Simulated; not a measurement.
Band offset of GaP/ZnS (110) on GaP by the potential line-up, from a (110) superlattice of 6 layers of GaP and 14 of ZnS (both in the zinc blende type), in-plane lattice that of GaP; the cell holds Ga6P6Zn14S14. Offsets are the edge of ZnS less that of GaP.

Methods: PBE (plane waves to 420 eV, PAW); r2SCAN (plane waves to 500 eV, PAW); HSE06 (plane waves to 420 eV, PAW). Geometries and values that name no level are of the first. Spin–orbit coupling is left out; PBE gaps are too small against experiment. Its k-point mesh 6×5×1, Fermi–Dirac width 0.01 eV. HSE06 ran on meshes of its own (5×4×5); its edges and gaps are taken over the mesh and over extra points off it, mostly where PBE has its edges.

```tsv
quantity (eV)	GaP	ZnS
valence edge over the bulk's mean potential (HSE06)	2.932	1.386
conduction edge over the same (HSE06)	5.257	4.475
```

In the superlattice the mean electrostatic potential energy in ZnS lies +0.491 eV against that in GaP (PBE).

Q: Work out the offsets and the type of alignment.

A: Valence: 1.386 − (2.932) + (+0.491) = -1.055 eV. Conduction: 4.475 − (5.257) + (+0.491) = -0.291 eV. The junction is type II (staggered).
